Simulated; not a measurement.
The parent structure is InAgSe2 in the chalcopyrite structure (space group I-42d, No. 122; a = 6.0605 Å, c = 11.8860 Å).

Level of theory: PBEsol, PAW, 420 eV (no SOC).

For the base:

| Property | Result |
|---|---|
| Pressure | 0.0 kbar |

Now apply this change: the cell is scaled by 0.9765 in all directions, atoms relaxed at fixed cell.

### Question
What does the calculation give for the energy relative to the base after the change?

### Answer
The energy grows by 25 meV/atom.

### Question
Estimate the effect on the largest internal atomic displacement.

### Answer
The largest internal atomic displacement is 0.014 Å.

### Question
What does the calculation give for the pressure after the change?

### Answer
The pressure (mean of the normal stresses, compression positive) goes from zero to 46.1 kbar.

The cells carry an imposed strain or load. Whether these cells are dynamically stable was not tested.
